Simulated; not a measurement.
The reference is LaRu$_{2}$P$_{2}$ (space group I4/mmm, No. 139; a cell from a computed database, its experimental status unchecked).

```
LaRu2P2
1.0
   -2.00679     2.00679     5.30089
    2.00679    -2.00679     5.30089
    2.00679     2.00679    -5.30089
La P Ru
1 2 2
Direct
  0.00000   0.00000   0.00000
  0.64085   0.64085   0.00000
  0.35915   0.35915   0.00000
  0.75000   0.25000   0.50000
  0.25000   0.75000   0.50000
```

All numbers come from PBEsol, PAW, 420 eV (no spin-orbit coupling).

For the base:

Lattice parameter a: 4.014 Å
c/a ratio: 2.641

Perturbation: full substitution Ru → Fe, then cell and atoms are relaxed.

Tabulated Pauling electronegativity and covalent radius: Ru 2.20, 1.46 Å; Fe 1.83, 1.32 Å.

### Question
What happens to the lattice parameter a?

### Answer
The lattice parameter a drops by 0.237 Å, from 4.014 Å to 3.777 Å.

### Question
Predict the new c/a ratio.

### Answer
The c/a ratio rises by 0.1964 (2.641 → 2.838).

Whether these cells are dynamically stable was not tested. For LaFe2P2 in this form, whether it has been made was not checked. Starting moments died away, wholly or in part, for Ru → Fe; another magnetic solution may exist. The final runs are not spin-polarised. An odd electron count without spin: LaFe2P2 and LaRu2P2.
